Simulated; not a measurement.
**Co2P, response to strain**

Start from Co2P (space group Pnma, No. 62; a = 5.415 Å, b = 3.470 Å, c = 6.527 Å; non-magnetic). Axes: x, y, z lie along a, b, c of the conventional cell.

Strains are applied to the cell and any free atomic positions relax; under biaxial strain the out-of-plane vector relaxes too; under stress the whole cell relaxes.

Calculations: PBEsol/PAW, no spin-orbit coupling.

Notes on the quantities. pressure: mean of the normal stresses, compression positive; energy relative to the base: free energy F.

| case | pressure | energy relative to the base | space group | shortest interatomic distance |
|---|---|---|---|---|
| base | 0.0 GPa | 0 meV/atom | Pnma (No. 62) | 2.125 Å |
| biaxial strain +4.32 %, plane normal [001], relaxed out of plane | -9.0 GPa | – | Pnma (No. 62) | ? |
| uniaxial strain ε_xx = +0.48 % | -1.1 GPa | +0.2 meV/atom | Pnma (No. 62) | 2.126 Å |
| tensor shear ε_xz = −0.43 % | 0.0 GPa | +0.2 meV/atom | P2_1/m (No. 11) | ? |
| uniaxial stress, 5 GPa tension along x | – | +4.2 meV/atom | Pnma (No. 62) | 2.117 Å |

Question: Complete the table.

Answer: 
- biaxial strain +4.32 %, plane normal [001], relaxed out of plane, shortest interatomic distance: 2.110 Å
- tensor shear ε_xz = −0.43 %, shortest interatomic distance: 2.119 Å

Without a gap, meshes like the base's 7×11×6 leave anisotropic stresses uncertain by several tenths of a GPa, and small strain energies with them. Beyond what the load breaks, stability against distortions was not tested. Starting moments died away, wholly or in part, for the base; another magnetic solution may exist. All final runs are without spin polarisation.
